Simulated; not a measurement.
For antifluorite Li₂O, r²SCAN (PAW) gives:

```
Item                             Result
-----------------------------  --------
band gap at the measured cell   5.77 eV
elastic constant C11            219 GPa
elastic constant C44           63.5 GPa
polycrystal shear modulus      75.9 GPa
```

What does B3LYP (VWN-RPA form) (PAW) give for the same quantities?


- band gap at the measured cell: 7.23 eV (goes up by 1.46 eV)
- elastic constant C11: 219 GPa (hardly moves)
- elastic constant C44: 61.4 GPa (decreases by 3.3 %)
- Voigt–Reuss–Hill shear modulus: 74.5 GPa (falls by 1.8 %)

For comparison: band gap 8 eV (measured, temperature not stated, no zero-point or thermal correction; as tabulated in Das et al. (2018), arXiv:1807.05623).

Changes are worked out from the printed values.

Unless a cell is named, each level is at its own relaxed cell.

Density-functional gaps are differences of (generalised) Kohn–Sham levels.

The program's density-functional and Hartree–Fock values are scalar-relativistic unless marked +SOC, with PAW data made under PBE.
